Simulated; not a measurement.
# PBE against r2SCAN: BaTiO3, isotropic strain −3.00 %

The reference is BaTiO3 in the cubic perovskite structure (space group Pm-3m, No. 221; a = 4.0195 Å).

(Cell as relaxed with PBE.)

Levels (PAW, earlier PAW set): PBE (420 eV, no SOC); r2SCAN (500 eV, scalar-relativistic without spin-orbit coupling).

Each level relaxes its own structure.

| base | PBE | r2SCAN |
|---|---|---|
| volume per atom | 12.99 Å³ | 12.75 Å³ |
| lattice parameter a | 4.019 Å | 3.994 Å |
| band gap | 1.79 eV | 2.18 eV |

One thing is altered: an isotropic linear strain of −3.00 %; the atoms relax in the strained cell.

| quantity | PBE | r2SCAN |
|---|---|---|
| band gap | 1.98 eV | (withheld) |
| energy relative to the base (free energy F) | +60 meV/atom | (withheld) |
| gap character | direct at Γ | (withheld) |

Problem. What does r2SCAN give?

Solution. 
- band gap, r2SCAN: 2.39 eV
- energy relative to the base (free energy F), r2SCAN: +65 meV/atom
- gap character, r2SCAN: direct at Γ

PBE's band gap lies 0.404 eV below r2SCAN's; PBE's energy relative to the base lies 5.2 meV/atom below r2SCAN's; the two agree on the gap character. Neither level is exact; r2SCAN is the comparison here, not a measurement.

Whether these cells are dynamically stable was not tested. All final runs are without spin polarisation. Many cubic perovskites are stable only at high temperature; tilts and polar distortions were not tested. This is not the structure that BaTiO3 has at room temperature and ambient pressure.
